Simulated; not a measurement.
Input:

```yaml
crystal:
  lattice:
    - [3.97534, -0.04532, 0.00000]
    - [-0.04532, 3.97534, 0.00000]
    - [0.00000, 0.00000, 4.10753]
  atoms:
    - { symbol: Nb, position: [0.50000, 0.50000, 0.45237] }
    - { symbol: K, position: [0.00000, 0.00000, 0.93526] }
    - { symbol: O, position: [0.50000, 0.50000, 0.90159] }
    - { symbol: O, position: [0.50000, 0.00000, 0.40839] }
    - { symbol: O, position: [0.00000, 0.50000, 0.40839] }
```

No spin polarisation.

The values are results of Kohn–Sham DFT with the r2SCAN functional, run with PAW and 500 eV plane waves, without spin-orbit coupling, not measurements. k-mesh 8×8×8 (Γ-centred); smearing 0.05 eV (Fermi–Dirac).

Q: Predict the smallest direct gap, band gap and stress.

A: The smallest direct gap comes out as 2.81 eV and the band gap comes out as 1.99 eV. The stress (xx, yy, zz, yz, xz, xy; compression positive) is (0.02, 0.02, 0.01, 0.00, 0.00, 2.27) GPa.

The cells carry an imposed strain or load. Whether these cells are dynamically stable was not tested. The cell was made from KNbO$_{3}$ (space group P4mm, No. 99) by this change: tensor shear ε_xy = −1.14 %. This is not the structure that KNbO3 has at room temperature and ambient pressure.
